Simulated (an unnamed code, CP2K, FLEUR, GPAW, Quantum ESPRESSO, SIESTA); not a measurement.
# One structure in several programs: a (001) slab of Y (cut from a parent of space group no. 194; 4 atoms in the cell)

Self-consistent single point.

```xyz
4
Lattice="3.6375 0.0000 0.0000 -1.8188 3.1502 0.0000 0.0000 0.0000 24.7385" Properties=species:S:1:pos:R:3 pbc="T T T"
Y      0.0000     0.0000    16.7385
Y      0.0000     0.0000    10.9128
Y      0.0000     2.1001     8.0000
Y      1.8188     1.0501    13.8257
```

All programs got the same cell, k-point mesh and kind of occupations (in the unnamed code's words: kpoints.mp_grid.grid = 10 10 1; scf.occupations.method = gaussian; scf.occupations.width = 0.2 eV); potentials, basis and cutoffs are each program's usual ones.

```csv
code,model,largest force (eV/Å),k-points,cutoff
CP2K,"PBE, GPW, DZVP-MOLOPT-PBE-GTH basis, GTH-PBE potentials (POTENTIAL_UZH)",0.246,52,grid 500 Ry
unnamed code,"PBE, PAW files",0.257,14,420 eV
GPAW,"PBE, GPAW PAW datasets PBE (gpaw-data 1.0.1)",0.258,14,600 eV
SIESTA,"GGA PBE, numerical atomic orbitals DZP, PseudoDojo PBE standard norm-conserving potentials (rewritten from UPF to PSML)",0.267,56,grid 400 Ry
Quantum ESPRESSO,"PBE, PseudoDojo standard norm-conserving (PBE) pseudopotentials",0.256,14,75 Ry
FLEUR,"PBE, all-electron FLAPW (FLEUR, film geometry), scalar-relativistic valence",0.305,14,Kmax 3.8 1/bohr
```

Size of the force on each atom (eV/Å): Sizes of forces hide their directions.

```csv
code,Y1,Y2,Y3,Y4
CP2K,0.221,0.214,0.188,0.246
unnamed code,0.257,0.212,0.217,0.252
GPAW,0.258,0.211,0.217,0.253
SIESTA,0.267,0.220,0.225,0.262
Quantum ESPRESSO,0.256,0.212,0.216,0.252
FLEUR,0.305,0.211,0.265,0.251
```

The spread over the programs that give each value: largest force within 0.059 eV/Å.

The starting cell was generated: these elements placed on a structure prototype, without a prior relaxation; it need not be a known phase or ordering of this composition. The slab is cut from that crystal, and its faces are unrelaxed. Its lattice was rescaled in the plane by a random factor within 2.5 % of one. On the unnamed code's run: The two faces of this cut differ, and no dipole correction was used.

### Question
Why do the programs differ, and what cannot be compared?

### Answer
Differences of this kind can come from the potentials, where these differ, and from what each basis and cutoff leave unconverged. The zero of total energies and Fermi levels follows the potentials and each program's conventions, so they are not compared here. CP2K and SIESTA use small atom-centred bases, whose incompleteness enters pressures, forces and empty levels differently from a plane-wave cutoff. FLEUR treats all electrons, but the usual bases taken here (sphere radii, linearisation, local orbitals, empty states) were not tested for convergence, so the values are no reference for the others. Its forces stand out only on the two outermost atoms (Y1: 0.305 eV/Å, against 0.256 to 0.258 in the plane-wave programs; Y3: 0.265 against 0.216 to 0.217), while the inner two agree. This points to how the film run treats the surfaces, not to a general difference between all-electron and pseudopotential forces, and it sets the upper end of the spread above. The programs reduce the same mesh by symmetry to different extents, which changes the work and not the result.

Left out of this page: ABINIT (with a known weakness of the program).

The unnamed code is an electronic-structure program.

Keys are those of the unnamed code.
